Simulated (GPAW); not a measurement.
Worked example: self-consistent single point of InN (P1, 4 atoms in the cell) in GPAW.

Level of theory: PBE, GPAW PAW datasets PBE (gpaw-data 1.0.1) (plane waves; GPAW).

The change in words: atoms moved at random. Reference geometry:
```yaml
crystal:
  lattice:
    - [3.55879, 0.00000, 0.00000]
    - [-1.77939, 3.08200, 0.00000]
    - [0.00000, 0.00000, 5.74575]
  atoms:
    - { symbol: In, position: [0.66667, 0.33333, 0.50048] }
    - { symbol: In, position: [0.33333, 0.66667, 0.00048] }
    - { symbol: N, position: [0.66667, 0.33333, 0.87952] }
    - { symbol: N, position: [0.33333, 0.66667, 0.37952] }
```

Reference input (self-consistent single point, DFT PBE, plane waves, GPAW PAW datasets PBE (gpaw-data 1.0.1)): mode = pw; ecut = 950 eV; xc = PBE; kpts = 7 7 4; mesh shift (steps) = 0 0 0; occupations.name = fermi-dirac; occupations.width = 0.1 eV; nbands = -12; convergence.density = 1e-05 e/electron; convergence.energy = 1e-05 eV/electron; symmetry.symmorphic = false; symmetry.tolerance = 0.0005. This run's input differs from it in these lines:

```diff
@@ -8,6 +8,6 @@
                     [0.000000, 0.000000, 5.745745]],
-              scaled_positions=[[0.666667, 0.333333, 0.500480],
-                                [0.333333, 0.666667, 0.000480],
-                                [0.666667, 0.333333, 0.879520],
-                                [0.333333, 0.666667, 0.379520]],
+              scaled_positions=[[0.708981, 0.352884, 0.506179],
+                                [0.318056, 0.652015, 0.005510],
+                                [0.648304, 0.317721, 0.863262],
+                                [0.324659, 0.677380, 0.385049]],
               pbc=True)
```

Output, abridged:

```
     iter     time        total  log10-change:
                         energy   eigst   dens
iter:   1 --:--:--   -25.939416
iter:   2 --:--:--   -24.681034   -1.49  -0.87
iter:   3 --:--:--   -21.870807   -0.89  -0.93
iter:   4 --:--:--   -21.813099   -2.13  -1.35
iter:   5 --:--:--   -21.791594   -2.65  -1.50
iter:   6 --:--:--   -21.785732   -3.24  -2.35
iter:   7 --:--:--   -21.783135   -3.68  -2.38
iter:   8 --:--:--   -21.784345   -4.35  -2.82
iter:   9 --:--:--   -21.783290   -4.29  -2.77
iter:  10 --:--:--   -21.783324   -5.93  -3.08
iter:  11 --:--:--   -21.783287c  -5.56  -3.20
iter:  12 --:--:--   -21.783288c  -5.47  -3.39
iter:  13 --:--:--   -21.783288c  -6.58  -3.57
iter:  14 --:--:--   -21.783285c  -7.00  -3.72
iter:  15 --:--:--   -21.783282c  -7.52c -3.76
iter:  16 --:--:--   -21.783279c  -6.99  -3.80
iter:  17 --:--:--   -21.783279c  -7.68c -4.03
iter:  18 --:--:--   -21.783278c  -7.64c -4.11
iter:  19 --:--:--   -21.783276c  -7.13  -4.23
iter:  20 --:--:--   -21.783276c  -8.34c -4.41
iter:  21 --:--:--   -21.783276c  -8.51c -4.56
iter:  22 --:--:--   -21.783276c  -8.33c -4.66
iter:  23 --:--:--   -21.783276c  -9.85c -5.02c
Converged after 23 iterations.

Dipole moment: (0.389696, 0.034198, -0.609230) |e|*Ang

Energy contributions relative to reference atoms: (reference = -322914.282329)

Kinetic:        +56.358238
Potential:      -51.143973
External:        +0.000000
XC:             -27.320790
Entropy (-ST):   -0.004251
Local:           +0.325373
SIC:             +0.000000
--------------------------
Free energy:    -21.785401
Extrapolated:   -21.783276

Showing only first 2 kpts
 Kpt  Band  Eigenvalues  Occupancy
  0    16      6.21256    1.92918
  0    17      6.34046    1.76693
  0    18      6.38978    1.64474
  0    19      9.16836    0.00000

  1    16      6.16685    1.95457
  1    17      6.28162    1.86352
  1    18      7.54885    0.00009
  1    19      9.10230    0.00000

Fermi level: 6.54303

No gap
No difference between direct/indirect transitions
Energy (eV): -21.783276

Forces in eV/Ang:
  0 In   -1.75782   -0.72085   -0.72031
  1 In    0.00280    0.06827   -0.30853
  2 N     0.02068    0.03107    1.80725
  3 N     1.73361    0.62123   -0.78008

Stress tensor:
    -0.016885    -0.023566     0.020331
    -0.023566    -0.004828     0.009782
     0.020331     0.009782    -0.042509
Stress (GPa, Voigt): [-2.7053 -0.7735 -6.8108  1.5672  3.2574 -3.7757]
```

The run converged in 23 iterations. GPAW prints stress with tension positive. Against the reference run the free energy rises by 65.3 meV/atom and the largest force goes from 0.003 to 2.032 eV/Å.

At such cutoffs GPAW's stress carries a finite-basis (Pulay) error, which enters relaxed cells too; its log prints stress with tension positive.

The starting cell comes from a database of computed structures (which also holds hypothetical and non-ambient phases and stackings), without a prior relaxation at this level. Its lattice was rescaled by a random factor within 2.5 % of one. For this run, on top of that: atoms moved at random. Forces in this geometry exceed 1 eV/Å. The run gives no clean gap (levels at the Fermi energy touch, overlap or are partly filled at this smearing), which alone does not show that the compound is a metal.

Cost on one core of a shared machine: roughly 8 min.
